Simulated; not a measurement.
## Step by step: formation energy of BN (Fd-3c) from the elements

This concerns the formation energy of BN (Fd-3c) from the elements. Reaction: B (R-3m) + 1/2 N2 (gas) → BN (Fd-3c). Negative: the products are lower in energy. The value is per atom of the solid.

BN (Fd-3c), 48 atoms in the primitive cell, which is a quarter of the conventional one; this is a structure built by hand that this text hasn't matched to a measured one. Conventional cell: a = b = c = 12.3735 Å, α = β = γ = 90.00°.

The program with PAW potentials; structures come from PBE relaxations, nuclei static, no net charge. The program runs with its default PAW set. Other levels take these structures. The lattices are those relaxed with PBE, so at other levels the solids can be strained, which adds to the spread. Larger cells are relaxed from a start prepared with the learned potential CHGNet, on a coarser mesh till forces fall under 0.03 eV/Å, which some starts already meet. A dispersion term (D3(BJ), or D4 for r2SCAN) was computed beside these levels and is taken off wherever the name lacks it.

Total energies of the cells in eV, at zero smearing width. They compare only within one column; the weights balance every element.

| cell | atoms | weight | r2SCAN | PBE+D3(BJ) |
|---|---|---|---|---|
| BN (Fd-3c) | 48 | +1 | -13051.08664 | -13016.74156 |
| B (R-3m) | 12 | −2 | -1878.64446 | -1873.43449 |
| N2 (gas) | 2 | −12 | -769.61785 | -768.03814 |

r2SCAN: (-13051.08664) − 2 × (-1878.64446) − 12 × (-769.61785) = -58.384 eV; dividing by 48 atoms gives -1.22 eV/atom.

PBE+D3(BJ): (-13016.74156) − 2 × (-1873.43449) − 12 × (-768.03814) = -53.415 eV; dividing by 48 atoms gives -1.11 eV/atom.

What follows from the r2SCAN value: A formula unit of BN has 2 atoms, so it forms with -1.2163 × 2 = -2.433 eV, or -234.7 kJ/mol at 96.485 kJ/mol per eV.
